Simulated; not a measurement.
# Step by step: surface energy of the Bi(0001) slab, the mean of its two faces

Subject: the surface energy of the Bi(0001) slab, the mean of its two faces. Reaction: 6 Bi (R-3m) → cell A.

A: a slab of Bi (R-3m) cut along (0001), 6 atoms, hexagonal cell of 4.58 Å (18.2 Å²), symmetry P-3m1, 9.9 Å thick under 16 Å of vacuum, in-plane vectors held at the crystal's; planes from bottom to top: Bi × 6, in three bilayers, with longer and weaker bonds between them than within them; all atoms within 0.5 Å of the crystal's sites, so no reconstruction; spin state with PBE: run without spin.

Method: PAW, neutral cells at 0 K with nuclei at rest, on structures from PBE. The program runs with its PAW set soft_1. Other levels take these structures. The lattices are those relaxed with PBE, so at other levels the solids can be strained, which adds to the spread. Neither column includes a dispersion term, which would add to the binding between the bilayers. Spin-orbit coupling is left out.

Total energies of the cells in eV, at zero smearing width. They compare only within one column; the weights balance every element.

```csv
cell,atoms,weight,PBE,RPBE
A: Bi(0001) slab,6,+1,-74395.03314,-74489.37766
Bi (R-3m),2,−3,-24798.46687,-24829.82917
```

PBE: (-74395.03314) − 3 × (-24798.46687) = 0.3675 eV; dividing by 2 × 18.171 Å² and converting at 16.022 J/m² per eV/Å² gives 0.16 J/m².

RPBE: (-74489.37766) − 3 × (-24829.82917) = 0.1099 eV; dividing by 2 × 18.171 Å² and converting at 16.022 J/m² per eV/Å² gives 0.05 J/m².
